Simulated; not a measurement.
Starting geometry of a relaxation of a model of amorphous B50C10H20, as a machine-learned potential (CHGNet) and a short ab initio anneal left it, thermal displacements included (the thermostat lags, so the frame can be far hotter than the set 300 K). It is a model cell: composition and starting density were chosen by hand, and all elements were melted together.

```
B5CH2
1.0
    8.06007     0.00000     0.00000
    0.00000     8.06007     0.00000
    0.00000     0.00000     8.06007
B C H
50 10 20
Cartesian
  5.62982   3.28480   7.98755
  2.40870   5.74444   6.18284
  4.42546   0.52510   3.74378
  7.15246   6.24120   1.32789
  0.76512   5.79213   6.96761
  6.65478   2.17233   2.77798
  3.15698   7.40880   4.41168
  0.82368   0.98677   5.85248
  7.78217   4.63254   1.62736
  7.29800   1.44160   1.33096
  5.88023   4.71392   5.37475
  6.07191   0.60534   0.41513
  7.14602   3.32576   7.04821
  2.39403   2.20413   2.23947
  5.62656   7.82264   5.02193
  7.41145   7.10158   2.86541
  7.28254   3.06535   1.10769
  6.66009   2.09036   7.84005
  4.12732   5.07948   6.16598
  4.95541   1.68040   7.49482
  5.73311   1.41282   4.42534
  7.58961   6.79359   6.37135
  1.05704   4.92395   3.12182
  7.18192   0.17249   4.12869
  1.94572   2.22654   3.84901
  6.34953   2.78379   5.47705
  0.40744   4.21149   8.02338
  4.04918   0.66800   5.31614
  2.37886   6.13026   0.77150
  7.13806   3.91937   3.14439
  1.01648   1.02622   1.46890
  4.16577   0.74217   0.66421
  7.96249   0.85107   2.76310
  2.96439   7.69781   0.09521
  5.95595   4.96088   7.20352
  1.84059   7.60759   3.26405
  2.28391   3.89802   2.87314
  4.90033   6.00627   4.67893
  0.73084   5.71049   0.75621
  7.52098   4.82394   6.37649
  3.47021   2.10195   4.68617
  0.15257   7.15572   8.01982
  7.78820   2.73081   4.12003
  1.81257   0.75003   7.01821
  3.68458   0.81133   7.02347
  5.82402   6.81458   3.49045
  7.46658   4.20376   4.79112
  4.06694   2.89671   0.49457
  4.92158   1.95315   2.98928
  5.82495   5.04625   3.84594
  6.05347   6.04958   0.51564
  1.03524   2.37556   4.98462
  3.05611   6.00269   7.45578
  3.35837   5.90993   4.72928
  0.81847   6.48217   3.46071
  1.38200   0.96495   2.89090
  7.94550   7.86726   5.48805
  1.28448   0.19596   0.25946
  3.80999   1.85292   1.66326
  6.46917   7.33247   7.87660
  4.14267   6.61559   7.08741
  1.50491   3.49460   7.76096
  7.43735   0.67470   6.41780
  4.35463   2.80166   3.87297
  4.88696   7.57616   2.58568
  4.94207   6.22518   0.58380
  1.33146   3.03565   5.93074
  2.36884   7.86028   5.09288
  3.88802   3.05662   5.16176
  0.74766   6.39538   4.55938
  3.16162   6.32145   1.74742
  1.16810   2.23877   0.98676
  5.73008   7.57979   6.23752
  2.54264   1.87528   7.34144
  4.99589   4.31171   3.39926
  3.33062   3.58041   7.94579
  3.49375   4.54934   2.57331
  3.08805   5.22019   3.87177
  5.29874   3.52148   1.07686
  3.81961   3.93007   6.14531
```

All values below come from PBE-D3(BJ), scalar-relativistic without spin-orbit coupling (plane waves to 420 eV, PAW). Sampling: one k-point at (1/4, 1/4, 1/4); Fermi-Dirac width 0.05 eV; no spin polarisation. The cell may change its volume and shape.

Bonds are counted up to B-B 2.08 Å, B-C 1.90 Å, B-H 1.42 Å, C-C 1.72 Å, C-H 1.32 Å, H-H 0.90 Å.

### Question
What does the relaxation do?

### Answer
The energy falls by 238 meV/atom in 40 steps, and the largest force component goes from 8.16 to 0.014 eV/Å. Self-consistency was reached. The volume changes by +3.4 %, to 541.4 Å³ (the energy change holds a step of up to some meV/atom where a fresh plane-wave basis is taken at the new cell). Stress components of up to 0.0 GPa stay. Mean coordination at one set of cut-offs (metal atoms count anions alone where O, N, F or Cl are present): B 5.42 to 5.68, C 4.00 to 4.40, H 0.95 to 1.20.

### Question
How do the atoms move (Å, apart from the cell's own change and a common shift)?

### Answer

```tsv
atom	dx	dy	dz
B28	-0.97	0.13	0.24
H68	-0.64	-0.24	-0.39
B47	-0.60	-0.16	0.37
H65	0.45	-0.53	0.11
H66	0.36	-0.21	0.57
H67	-0.29	0.25	-0.55
B2	0.08	0.66	-0.02
B11	-0.31	0.29	0.47
B3	-0.24	0.13	0.54
C53	0.37	0.44	0.02
B27	0.27	0.08	-0.50
H61	0.36	0.09	0.43
B17	-0.43	0.11	0.33
B20	0.46	0.15	-0.24
B45	-0.01	0.51	0.05
H70	-0.02	-0.49	-0.14
B23	-0.11	-0.11	-0.43
H80	-0.15	0.32	0.28
H64	-0.02	0.09	-0.44
H78	-0.28	-0.01	0.34
H77	-0.20	-0.39	-0.05
B19	-0.28	0.33	0.05
C60	0.39	-0.11	0.14
H79	0.31	-0.02	0.30
B26	-0.24	-0.32	0.15
H72	0.36	0.11	0.19
H63	-0.21	-0.02	-0.36
B43	-0.36	-0.06	0.16
H62	0.03	0.05	-0.37
B18	0.33	0.07	0.12
B44	0.17	0.29	-0.10
B34	-0.02	0.23	-0.25
B24	-0.06	-0.34	0.03
B48	0.14	-0.26	-0.18
C52	-0.30	0.05	-0.16
H73	-0.25	0.12	-0.19
B41	0.00	0.12	-0.30
B4	0.30	0.10	-0.04
B49	-0.26	-0.17	0.01
B42	0.29	-0.08	0.04
B39	0.22	-0.17	-0.14
B37	-0.12	-0.21	-0.18
B16	0.18	-0.23	0.01
H75	-0.08	0.02	0.28
C55	0.02	-0.26	-0.10
B35	0.17	-0.09	0.20
B5	0.21	0.12	-0.13
B7	-0.20	0.03	0.17
B13	0.08	0.25	0.00
B14	-0.02	-0.20	-0.17
B1	0.17	0.04	0.19
H76	0.08	-0.19	0.14
B22	0.12	0.07	0.20
B40	0.13	0.21	-0.04
B32	0.19	0.06	-0.14
H74	-0.01	0.23	-0.06
B8	0.10	0.13	-0.17
B15	-0.17	-0.04	-0.16
B21	0.13	-0.12	-0.12
B46	0.13	-0.13	0.10
B50	0.07	-0.13	0.14
C58	0.19	-0.04	-0.07
B29	0.21	0.00	0.00
B9	0.05	-0.10	-0.14
C57	-0.06	0.17	0.02
B12	0.11	-0.02	-0.13
H69	-0.17	0.00	0.00
B36	-0.04	-0.12	0.11
C59	0.08	-0.15	0.01
B31	-0.01	0.07	-0.15
C56	0.06	-0.14	-0.04
C51	0.08	-0.11	-0.08
B33	-0.05	-0.13	-0.05
B25	-0.05	-0.12	-0.07
C54	-0.07	0.02	0.09
B6	-0.04	-0.06	0.08
B38	-0.05	0.02	0.07
H71	-0.06	0.05	0.02
B30	0.02	0.05	0.03
B10	0.00	0.03	0.04
```
